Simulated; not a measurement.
Surface energy of the (110) surface of rock-salt ZrN in its 1x1 cell (cut with top plane N + Zr, bottom plane N + Zr), outermost plane spacing 1.62 Å in the ideal cut, worked from total energies, which count from the potentials' own zero.

Computed with PBE (plane waves to 420 eV, PAW).

Model: 14-atom slab, N7Zr7, 9.7 Å thick at the start (thin: gaps and levels are the slab's own), 12x8x1 mesh, Fermi-Dirac 0.1 eV, dipole correction, all atoms relaxed; held to the start's symmetry, so lower structures may exist; no spin, no spin-orbit, no U.

```tsv
quantity	value
slab, N7Zr7	-31994.3605 eV
bulk cell, NZr, on the slab's in-plane mesh	-4571.3089 eV
area of one face	14.928 Å²
```

Q: What surface energy follows, as the mean over the slab's two faces?

A: the slab holds N = 7 bulk cells, so E(slab) − N·E(bulk) = 4.802 eV. Divided by 2A = 29.86 Å² this is 160.8 meV/Å², and with 1 eV/Å² = 16.02 J/m², γ = 2.58 J/m².
